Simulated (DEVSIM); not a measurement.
Structure: abrupt GaP p-n junction, at 300 K.

```tsv
layer (left to right)	material	thickness (μm)	Nd (cm⁻³)	Na (cm⁻³)	τn (s)	τp (s)
1	GaP	21.0	-	2.6e17	1.4e-6	1.4e-6
2	GaP	25.0	1.8e15	-	1.4e-6	1.4e-6
```

Left contact: ohmic. Right contact: ohmic. Voltage is applied to the left contact. Recombination: SRH at mid-gap. Mobility is constant in doping.

This is a model device: material constants are rounded textbook-type values typed into the input, and sizes, dopings and lifetimes were drawn at random. Values at 300 K.

| parameter | GaP |
|---|---|
| gap (eV) | 2.26 |
| affinity (eV) | 3.8 |
| permittivity | 11.1 |
| Nc (cm⁻³) | 1.8e19 |
| Nv (cm⁻³) | 1.9e19 |
| μn (cm²/Vs) | 250 |
| μp (cm²/Vs) | 150 |

DEVSIM, 1D drift-diffusion, Boltzmann statistics, complete ionisation; no tunnelling, impact ionisation, image-force lowering or self-heating.

Task: Give the small-signal capacitance in reverse bias (quasi-static).

Result: 
```csv
V (V),C (nF/cm²)
-0.2,8.30
-0.5,7.75
-1,7.03
-1.5,6.48
-2,6.05
-3,5.38
-4,4.90
-5,4.53
-6.5,4.10
-8,3.78
-10,3.45
```
